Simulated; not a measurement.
# PtSe2: axis ratio against pressure

PtSe2 (1T layered, P-3m1, 19.794 Å³/atom and stress up to 0.01 GPa in the relaxed cell, c along z) under hydrostatic pressure, with the cell free. PBE-D3(BJ) in a plane-wave DFT program (PAW, default set), 420 eV, 14×14×10 Γ-centred mesh, Fermi-Dirac smearing 0.05 eV; ions are relaxed, or left where forces stay under 0.02 eV/Å, within the symmetry of each cell. Against the start cell, which lies near the measured one, the relaxed cell differs by -3.0 % in volume and -5.2 % in c; the values below rest on it.

Here P stands for pressure and y for c/a.

```
pressure (GPa)    c/a
--------------  -----
-2.0            1.328
-1.0            1.297
0.0             1.277
0.3             1.273
0.7             1.267
1.5             1.257
5.0                 ?
```

Fit y of the 6 rows that show it with a straight line. Means: P -0.083333, y 1.2832. About the means, the sum of products is -0.15712 and the sum of squares of P is 7.7883; the slope is their ratio. Least squares gives y = 1.2815 - 0.02017·P. Residuals (row less fit): 0.0062, -0.0047, -0.0045, -0.0024, -0.0004, 0.0058; standard error 0.0055 (degrees of freedom: 4).

**Question.** What does the fit predict for y at P = 5.0, and how far is the calculated value from it?

**Answer.** y = 1.2815 - 0.02017 × 5.0 = 1.1806. The calculation gives 1.228, 0.0474 above the prediction (47.4 % of the range of y from -2.0 to 5.0 GPa, the calculated value at 5.0 GPa included). The row lies outside the fitted rows, so this is an extrapolation. From the scatter of the fitted rows alone, a prediction at this place has a standard error of 0.0116, so the miss is 4.1 times that.

A polynomial of degree 2 through the 7 other runs of the series gives 1.247 there. This level leaves no gap over 0.05 eV at pressure -2.0, -1.0, 0.0, 0.3, 0.7, 1.5, 5.0 GPa. Spin-orbit coupling is left out, which can shift these values for the heavy elements here. Other structures, which can take over under pressure, weren't tried. Rows are the converged runs of the series near zero and its far end, less any whose ions stayed unrelaxed beside relaxed ones; series whose fitted rows scatter by over a few per cent of the range, as at a crossing or softening among them, aren't shown in this form. Most that stay on the fit to the last digits aren't either.
